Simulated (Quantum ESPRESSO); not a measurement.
Quantum ESPRESSO run on TaSiAs (P4/nmm, 12 atoms in the cell): self-consistent single point.

Method: PBEsol, GBRV 1.5 ultrasoft (PBESOL) pseudopotentials (plane waves; Quantum ESPRESSO).

The change in words: 1 x 1 x 2 supercell, mesh divided and rounded up; K_POINTS: automatic 6 6 3 0 0 0 → automatic 6 6 2 0 0 0. Reference geometry:
```xyz
6
Lattice="3.4990 0.0000 0.0000 0.0000 3.4990 0.0000 0.0000 0.0000 7.8570" Properties=species:S:1:pos:R:3 pbc="T T T"
Si     0.0000     0.0000     0.0000
Si     1.7495     1.7495     0.0000
As     1.7495     0.0000     4.7849
As     0.0000     1.7495     3.0721
Ta     1.7495     0.0000     2.0114
Ta     0.0000     1.7495     5.8456
```

Reference input (self-consistent single point, DFT, PBEsol, plane waves, GBRV 1.5 ultrasoft (PBESOL) pseudopotentials): ecutwfc = 40 Ry; ecutrho = 320 Ry; occupations = smearing; smearing = cold; degauss = 0.0147 Ry; potentials = {Si: si_pbesol_v1.uspp.F.UPF, As: as_pbesol_v1.uspp.F.UPF, Ta: ta_pbesol_v1.uspp.F.UPF}; K_POINTS = automatic 6 6 3 0 0 0; conv_thr = 1e-10 Ry; mixing_beta = 0.5. This run's input differs from it in these lines:

```diff
@@ -11,3 +11,3 @@
    ibrav = 0
-   nat = 6
+   nat = 12
    ntyp = 3
@@ -29,9 +29,15 @@
 Si    0.0000000000    0.0000000000    0.0000000000
+Si    0.0000000000    0.0000000000    0.5000000000
 Si    0.5000000000    0.5000000000    0.0000000000
-As    0.5000000000    0.0000000000    0.6090000000
-As    0.0000000000    0.5000000000    0.3910000000
-Ta    0.5000000000    0.0000000000    0.2560000000
-Ta    0.0000000000    0.5000000000    0.7440000000
+Si    0.5000000000    0.5000000000    0.5000000000
+As    0.5000000000    0.0000000000    0.3045000000
+As    0.5000000000    0.0000000000    0.8045000000
+As    0.0000000000    0.5000000000    0.1955000000
+As    0.0000000000    0.5000000000    0.6955000000
+Ta    0.5000000000    0.0000000000    0.1280000000
+Ta    0.5000000000    0.0000000000    0.6280000000
+Ta    0.0000000000    0.5000000000    0.3720000000
+Ta    0.0000000000    0.5000000000    0.8720000000
 K_POINTS automatic
-6 6 3  0 0 0
+6 6 2  0 0 0
 CELL_PARAMETERS angstrom
@@ -39,3 +45,3 @@
    0.0000000000     3.4990000000     0.0000000000
-   0.0000000000     0.0000000000     7.8570000000
+   0.0000000000     0.0000000000    15.7140000000
```

Output (repeated stretches shortened):

```
     Self-consistent Calculation

     iteration #  1     ecut=    40.00 Ry     beta= 0.50

---- Real-time Memory Report at c_bands before calling an iterative solver
           770 MiB given to the printing process from OS
           187 MiB allocation reported by mallinfo(arena+hblkhd)
------------------

     Threshold (ethr) on eigenvalues was too large:
     Diagonalizing with lowered threshold

---- Real-time Memory Report at c_bands before calling an iterative solver
           893 MiB given to the printing process from OS
           200 MiB allocation reported by mallinfo(arena+hblkhd)
------------------

   [... lines left out ...]
           912 MiB given to the printing process from OS
           216 MiB allocation reported by mallinfo(arena+hblkhd)
------------------

     negative rho (up, down):  3.981E-01 0.000E+00

     total energy              =    -765.68880763 Ry
     estimated scf accuracy    <          5.7E-10 Ry

     iteration # 16     ecut=    40.00 Ry     beta= 0.50

---- Real-time Memory Report at c_bands before calling an iterative solver
           912 MiB given to the printing process from OS
           216 MiB allocation reported by mallinfo(arena+hblkhd)
------------------

     negative rho (up, down):  3.981E-01 0.000E+00
     End of self-consistent calculation

     the Fermi energy is    14.1162 ev

!    total energy              =    -765.68880763 Ry
     estimated scf accuracy    <          2.4E-11 Ry
     smearing contrib. (-TS)   =      -0.00034339 Ry
     internal energy E=F+TS    =    -765.68846424 Ry

     convergence has been achieved in  16 iterations

     negative rho (up, down):  3.981E-01 0.000E+00

     Forces acting on atoms (cartesian axes, Ry/au):

     atom    1 type  1   force =     0.00000000    0.00000000    0.00000000
     atom    2 type  1   force =     0.00000000    0.00000000    0.00000000
     atom    3 type  1   force =     0.00000000    0.00000000    0.00000000
     atom    4 type  1   force =     0.00000000    0.00000000    0.00000000
     atom    5 type  2   force =     0.00000000    0.00000000    0.00287235
   [... lines left out ...]
     Total force =     0.011854     Total SCF correction =     0.000028
   [... lines left out ...]

     negative rho (up, down):  3.981E-01 0.000E+00
          total   stress  (Ry/bohr**3)                   (kbar)     P=      -27.13
  -0.00017350   0.00000000   0.00000000          -25.52        0.00        0.00
   0.00000000  -0.00017350   0.00000000            0.00      -25.52        0.00
   0.00000000   0.00000000  -0.00020629            0.00        0.00      -30.35

   JOB DONE.
```

The run converged in 16 iterations. Against the reference run the free energy rises by 3.8 meV/atom, the pressure goes from -2.88 to -2.71 GPa and the largest force goes from 0.220 to 0.133 eV/Å. Both cells describe the same crystal, so these shifts are no effect of the supercell itself: they come from the k-mesh, which after rounding up is effectively denser along c than the reference's, and they show that the reference mesh is not converged for forces. The full log also holds: “c_bands:  1 eigenvalues not converged”.

The starting cell comes from a database of published, mostly measured structures (it also holds non-ambient and calculated ones), without a prior relaxation at this level. Spin-orbit coupling is off. Spin polarisation is off.

Cost on one core of a shared machine: roughly 8 min.
